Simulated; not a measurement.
Results of BLYP (PAW) for cubic perovskite CsCdCl₃.

Run with plane-wave cutoff 520 eV, 8×8×8 k mesh, Fermi–Dirac smearing 0.01 eV, scalar-relativistic PAW data made under PBE.

Properties against volume:

| V (Å³/atom) | P (GPa) | direct gap at Γ (eV) | smallest gap on the k mesh (eV) |
|---|---|---|---|
| 30.127 | 1.86 | 2.070 | 1.654 |
| 30.768 | 1.16 | 1.979 | 1.611 |
| 31.409 | 0.55 | 1.892 | 1.567 |
| 32.050 | 0.00 | 1.807 | 1.524 |
| 32.691 | -0.48 | 1.726 | 1.447 |
| 33.332 | -0.91 | 1.647 | 1.371 |
| 33.973 | -1.30 | 1.571 | 1.299 |

The fundamental gap (1.52 eV at the equilibrium volume, with added k points) lies elsewhere than Γ–Γ.

Note: CsCdCl₃ is hexagonal at ambient conditions; the ideal cubic perovskite is imposed here. Its equilibrium volume at this level is over a tenth larger than that of the published cubic cell.

Spin–orbit coupling is not included.
